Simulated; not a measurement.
The parent structure is Ir in the fcc (Cu type) structure (space group Fm-3m, No. 225; a = 3.8713 Å; relaxed with 0.1 eV smearing). Axes: x, y, z lie along the cube axes.

Computed with an electronic-structure code, PBE, PAW, cutoff 420 eV, no spin-orbit coupling, earlier PAW set.

Base values:

- Volume per atom = 14.50 Å³

It is then changed as follows: uniaxial stress, 2 GPa compression along x; all other stress components relax to zero.

Question: Predict the new secant Young's modulus along x.

Answer: The secant Young's modulus along x is 460 GPa.

Question: Predict the new volume per atom.

Answer: The volume per atom shrinks by 0.028 Å³ to 14.48 Å³.

Load acts through the strain it causes; cell and atoms are relaxed under it. Stability under load was not tested beyond the relaxation. The final runs are not spin-polarised.
